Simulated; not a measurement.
## β-phase GaSe (model structure)

All values below come from r²SCAN (PAW).

Cell: relaxed at this level.

```yaml
interlayer_binding_energy: 3.4 meV/Å²
layer_repeat_distance: 8.347 Å
gap_between_the_layers: 3.602 Å
```

Note: the cell has widely spaced layers and the level no dispersion term, so their spacing and the moduli can rest on weak binding.

Spin–orbit coupling is not included.

It cost roughly 7 core-minutes of CPU time.

A model structure was made by putting elements into a prototype or built by hand; here it ended with the formula and space group of a phase in our tables.

The program is a code for electronic structure.
